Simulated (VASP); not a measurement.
# NbN: transverse stress against strain

NbN (rock salt, Fm-3m, 10.484 Å³/atom and stress up to 0.05 GPa in the relaxed cell, cube axes along x, y and z) under a strain ε along a cube axis (axis z), the other axes held. PBEsol in VASP (plane waves, PAW), 600 eV, 18×18×18 Γ-centred mesh, Methfessel-Paxton smearing 0.10 eV; ions are relaxed, or left where forces stay under 0.02 eV/Å, within the symmetry of each cell. Stress is positive for a compressed cell.

Here s stands for strain and y for stress xx.

```csv
strain (%),stress xx (GPa)
-1.50,2.28
-1.00,1.52
-0.50,0.73
0.00,-0.05
0.50,-0.81
1.00,-1.55
1.50,-2.23
3.00,?
```

Taking a straight line for y over the 7 complete rows: Means: s 0, y -0.016. About the means, the sum of products is -10.605 and the sum of squares of s is 7.0000; the slope is their ratio. Least squares gives y = -0.016 - 1.5150·s. Residuals (row less fit): 0.023, 0.021, -0.011, -0.034, -0.037, -0.019, 0.058; standard error 0.038 (degrees of freedom: 5). The slope gives the elastic constant C12 = about 150 GPa.

Question: Predict the withheld y at s = 3.00 from the fit, and compare with the calculation.

Answer: y = -0.016 - 1.5150 × 3.0 = -4.561 GPa. The calculation gives -4.15 GPa, 0.411 GPa above the prediction (6.4 % of the range of y in the table). The row lies outside the fitted rows, so this is an extrapolation. From the scatter of the fitted rows alone, a prediction at this place has a standard error of 0.060 GPa, so the miss is 6.8 times that.

A polynomial of degree 2 through the 12 other runs of the series gives -4.33 there. In a metal these values are sensitive to mesh and smearing; energies are taken to zero smearing, stresses follow the free energy. The runs aren't spin-polarised. NbN is here the cubic δ form, which competes with hexagonal ones. For NbN: vASP warned that the highest band is occupied, so more bands are needed. Rows are the converged runs of the series near zero and its far end, less any whose ions stayed unrelaxed beside relaxed ones; series whose fitted rows scatter by over a few per cent of the range, as at a crossing or softening among them, aren't shown in this form. Most that stay on the fit to the last digits aren't either.
